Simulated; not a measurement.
Consider Mo in the bcc (W type) structure (space group Im-3m, No. 229; relaxed with 0.1 eV smearing).

```yaml
crystal:
  lattice:
    - [-1.58057, 1.58057, 1.58057]
    - [1.58057, -1.58057, 1.58057]
    - [1.58057, 1.58057, -1.58057]
  atoms:
    - { symbol: Mo, position: [0.00000, 0.00000, 0.00000] }
```

Cartesian axes are those of the cell as printed.

The values are results of PBE, scalar-relativistic without spin-orbit coupling, not measurements.

Strains are applied to the cell and any free atomic positions relax; under biaxial strain the out-of-plane vector relaxes too.

One change was made to it. Results:

```json
[
 {"quantity": "volume per atom", "base": "15.79 Å³", "after": "16.32 Å³"},
 {"quantity": "pressure (mean of the normal stresses, compression positive)", "base": "0.0 GPa", "after": "-7.7 GPa"},
 {"quantity": "energy relative to the base (free energy F)", "base": "0 meV/atom", "after": "+30 meV/atom"}
]
```

**Question.** What was done to the base?
A. biaxial strain +3.00 %, plane normal [001], relaxed out of plane
B. biaxial strain −1.00 %, plane normal [001], relaxed out of plane
C. biaxial strain +2.50 %, plane normal [001], relaxed out of plane

**Answer.** C, biaxial strain +2.50 %, plane normal [001], relaxed out of plane. For comparison, the energy relative to the base in the other runs: biaxial strain −1.00 %, plane normal [001], relaxed out of plane gives +5.1 meV/atom; biaxial strain +3.00 %, plane normal [001], relaxed out of plane gives +42 meV/atom.

No phonon test of stability was made. The final runs are not spin-polarised.
